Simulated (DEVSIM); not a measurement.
Structure: Ru/ZrO2/p-Ge capacitor, at 300 K.

```
layer (left to right)  material  thickness (nm)  Na (cm⁻³)
---------------------  --------  --------------  ---------
1                          ZrO2            4.60          -
2                            Ge            4100     2.1e16
```

Metal gate on the left, work function 4.7 eV. Fixed charge at the semiconductor interface 0 cm⁻² (in units of +e); no interface traps.

Constants are typed, rounded textbook-type inputs, not results; the design itself was drawn at random and stands for no fabricated device. Values at 300 K.

```csv
parameter,ZrO2,Ge
gap (eV),5.7,0.664
affinity (eV),2.6,4
permittivity,25,16
Nc (cm⁻³),-,1.04e19
Nv (cm⁻³),-,6e18
```

Simulated with DEVSIM: 1D Poisson equation in equilibrium, Boltzmann statistics, complete ionisation; no quantum confinement or tunnelling. Metal contacts follow the ideal Schottky-Mott rule: no Fermi-level pinning, no interface dipoles.

The substrate doping was swept, all else fixed.

```csv
substrate doping (cm^-3),flat-band voltage (V),threshold voltage (band bending 2φF) (V),minimum of the low-frequency capacitance (μF/cm²)
1e15,0.26,0.46,0.0339
2.1e15,0.24,0.48,0.0438
4.2e15,0.22,0.50,0.0548
1e16,0.20,0.53,0.0747
2.1e16,0.18,0.55,0.101
4.2e16,0.16,0.58,0.131
```

From the first row to the last the flat-band voltage goes from 0.26 to 0.16. From the first row to the last the threshold voltage (band bending 2φF) goes from 0.46 to 0.58.
